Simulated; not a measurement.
Base system: BaF2 (space group P6_3/mmc, No. 194; a = 4.358 Å, c = 5.996 Å; a cell from a computed database, its experimental status unchecked). Axes: x lies along a and z along c of the hexagonal cell.

Modification: the symmetric strain tensor [-0.0036 0.0069 0.0123; 0.0069 -0.0023 0.0039; 0.0123 0.0039 0.0020]; the atoms relax in the strained cell.

Levels (PAW): PBEsol (420 eV, no spin-orbit coupling); r2SCAN (500 eV, spin-orbit coupling left out).

The geometry is relaxed with PBEsol.

| Quantity | Result |
|---|---|
| PBEsol band gap | 6.04 eV |
| PBEsol gap character | indirect, Γ → k = (1/3, 1/3, 0) in the run's primitive reciprocal basis |
| PBEsol width of the top valence band | 0.59 eV |

With r2SCAN at the same geometry, the band gap goes up by 0.795 eV to 6.83 eV; the gap character is still indirect, Γ → k = (1/3, 1/3, 0) in the run's primitive reciprocal basis; the width of the top valence band is nearly the same (0.59 eV against 0.57 eV).

Single points use the geometry relaxed with PBEsol. No phonon test of stability was made. Labels are those of the standard path for the cell's own space group.
